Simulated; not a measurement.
**Response to strain in GaN**

The reference is GaN in the wurtzite structure (space group P6_3mc, No. 186).

```xyz
4
Lattice="3.2184 0.0000 0.0000 -1.6092 2.7872 0.0000 0.0000 0.0000 5.2432" Properties=species:S:1:pos:R:3 pbc="T T T"
Ga     0.0000     1.8581     0.0007
Ga     1.6092     0.9291     2.6223
N      0.0000     1.8581     1.9760
N      1.6092     0.9291     4.5976
```

Cartesian axes are those of the cell as printed.

Strains are applied to the cell and any free atomic positions relax.

Method: PBE (PAW; 420 eV plane waves; scalar-relativistic without spin-orbit coupling).

Candidates:
(a) tensor shear ε_xz = +1.33 %
(b) tensor shear ε_xz = +0.33 %
(c) tensor shear ε_xz = +1.00 %
(d) tensor shear ε_xz = +2.00 %

Notes on the quantities. energy relative to the base: free energy F.

Question: Order them by energy relative to the base, lowest first.

Answer: (b) tensor shear ε_xz = +0.33 % (+0.2 meV/atom), (c) tensor shear ε_xz = +1.00 % (+1.3 meV/atom), (a) tensor shear ε_xz = +1.33 % (+2.3 meV/atom), (d) tensor shear ε_xz = +2.00 % (+5.3 meV/atom)

Whether these cells are dynamically stable was not tested.
